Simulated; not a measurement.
```
CELL_PARAMETERS angstrom
      3.37113     0.00000     0.00000
      0.00000     3.37113     0.00000
      0.00000     0.00000    38.67008
ATOMIC_POSITIONS crystal
  Ca 0.00000 0.00000 0.99922
  O  0.50000 0.50000 0.00058
  Ca 0.50000 0.50000 0.06285
  O  0.00000 0.00000 0.06275
  Ca 0.00000 0.00000 0.12575
  O  0.50000 0.50000 0.12576
  Ca 0.50000 0.50000 0.18868
  O  0.00000 0.00000 0.18869
  Ca 0.00000 0.00000 0.25162
  O  0.50000 0.50000 0.25162
  Ca 0.50000 0.50000 0.31455
  O  0.00000 0.00000 0.31455
  Ca 0.00000 0.00000 0.37748
  O  0.50000 0.50000 0.37749
  Ca 0.50000 0.50000 0.44043
  O  0.00000 0.00000 0.44042
  Ca 0.00000 0.00000 0.50335
  O  0.50000 0.50000 0.50335
  Ca 0.50000 0.50000 0.56626
  O  0.00000 0.00000 0.56636
  Ca 0.00000 0.00000 0.62989
  O  0.50000 0.50000 0.62853
  Cd 0.50000 0.50000 0.69148
  O  0.00000 0.00000 0.69142
  Cd 0.00000 0.00000 0.75292
  O  0.50000 0.50000 0.75286
  Cd 0.50000 0.50000 0.81455
  O  0.00000 0.00000 0.81455
  Cd 0.00000 0.00000 0.87619
  O  0.50000 0.50000 0.87625
  Cd 0.50000 0.50000 0.93762
  O  0.00000 0.00000 0.93769
```

Level of theory: PBE (plane waves to 420 eV, PAW). Spin–orbit coupling is left out; PBE gaps are too small against experiment. Its k-point mesh 9×9×1, Fermi–Dirac width 0.01 eV.

Q: This cell holds two materials in layers. Name them, and give its gap.

A: A (001) superlattice of 11 layers of CaO and 5 of CdO (both in the rock salt type), in-plane lattice that of CdO; the cell holds Ca11O16Cd5.
- strain of bulk CaO held on this lattice, in plane and along the normal = -1.32 %, then +0.77 %
- PBE gap of the superlattice over the mesh and listed points off it = 0.41 eV
